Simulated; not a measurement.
The reference is Tm in the hcp (Mg type) structure (space group P6_3/mmc, No. 194; ferromagnetic).

```
Tm
1.0
    3.66787     0.00000     0.00000
   -1.83393     3.17647     0.00000
    0.00000     0.00000     5.96842
Tm
2
Direct
  0.33333   0.66667   0.75000
  0.66667   0.33333   0.25000
```

Computed with PBE (PAW; 420 eV plane waves; spin-orbit coupling left out), earlier PAW set.

For the base:

| Quantity | Result |
|---|---|
| Lattice parameter a | 3.668 Å |
| c/a ratio | 1.627 |

It is then changed as follows: full substitution Tm → Na; the structure is relaxed again.

Estimate the effect on the lattice parameter a and c/a ratio.

The lattice parameter a increases by 0.074 Å, from 3.668 Å to 3.742 Å; the c/a ratio goes up by 0.006, from 1.627 to 1.633.

Other magnetic orders, which the real material may have, were not ruled out. The 4f electrons are in the valence with no U and their state was not checked, so volumes and moments can be off. No phonon test of stability was made. This is not the structure that Na has at room temperature and ambient pressure.
